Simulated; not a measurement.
```yaml
crystal:
  lattice:
    - [5.69061, 0.00000, 0.00000]
    - [-2.84531, 4.92822, 0.00000]
    - [0.00000, 0.00000, 30.93500]
  atoms:
    - { symbol: Se, position: [0.33362, 0.00097, 0.30109] }
    - { symbol: Se, position: [0.66735, 0.66638, 0.30109] }
    - { symbol: Se, position: [0.99903, 0.33265, 0.30109] }
    - { symbol: W, position: [0.33297, 0.33377, 0.35543] }
    - { symbol: W, position: [0.66623, 0.99920, 0.35543] }
    - { symbol: W, position: [0.00080, 0.66703, 0.35543] }
    - { symbol: Se, position: [0.33307, 0.00347, 0.41051] }
    - { symbol: Se, position: [0.67040, 0.66693, 0.41051] }
    - { symbol: Se, position: [0.99653, 0.32960, 0.41051] }
    - { symbol: Re, position: [0.33333, 0.66667, 0.49305] }
    - { symbol: Re, position: [0.33341, 0.14936, 0.49148] }
    - { symbol: Re, position: [0.81595, 0.66659, 0.49148] }
    - { symbol: Re, position: [0.85064, 0.18405, 0.49148] }
    - { symbol: Re, position: [0.50045, 0.49839, 0.55839] }
    - { symbol: Re, position: [0.50161, 0.00206, 0.55839] }
    - { symbol: Re, position: [0.99794, 0.49955, 0.55839] }
    - { symbol: Re, position: [0.00000, 0.00000, 0.55808] }
    - { symbol: Re, position: [0.33333, 0.66667, 0.63230] }
    - { symbol: Re, position: [0.33333, 0.16667, 0.63247] }
    - { symbol: Re, position: [0.83333, 0.66667, 0.63247] }
    - { symbol: Re, position: [0.83333, 0.16667, 0.63247] }
    - { symbol: Re, position: [0.50000, 0.50000, 0.69862] }
    - { symbol: Re, position: [0.50000, 0.00000, 0.69862] }
    - { symbol: Re, position: [0.00000, 0.50000, 0.69862] }
    - { symbol: Re, position: [0.00000, 0.00000, 0.69864] }
```

All values below come from PBE+D3(BJ) (plane waves to 420 eV, PAW). Spin–orbit coupling is left out; with elements this heavy it can move edges by tenths of an eV. Its k-point mesh 9×9×1, Fermi–Dirac width 0.05 eV. A dipole correction is on.

Question: Name the layers and their stacking, and give its binding and band alignment.

Answer: Re-slab (2×2) on WSe2 (√3×√3), started at parallel, shifted by (1/3,2/3) (WSe2 trigonal-prismatic (1H); layers strained to one cell); the local minimum reached from a spacing of 2.9 Å, and another start can end elsewhere.
The step of the vacuum level across the stack (top less bottom) is +0.79 eV. The interaction energy of the frozen layers is -111.0 meV/Å² and the interaction energy without the D3 term at this geometry comes out as -38.8 meV/Å². The work functions of the lower and upper faces is 4.02 and 4.81 eV, the estimate of the barrier from a rigid shift of the sheet's edges is withheld, since binding this strong or this close can mix the sheet's bands with the metal's and the work function of the free Re-slab face is 4.82 eV. The electron barrier by the Schottky–Mott rule, from the layers frozen as in the stack is 1.39 eV.
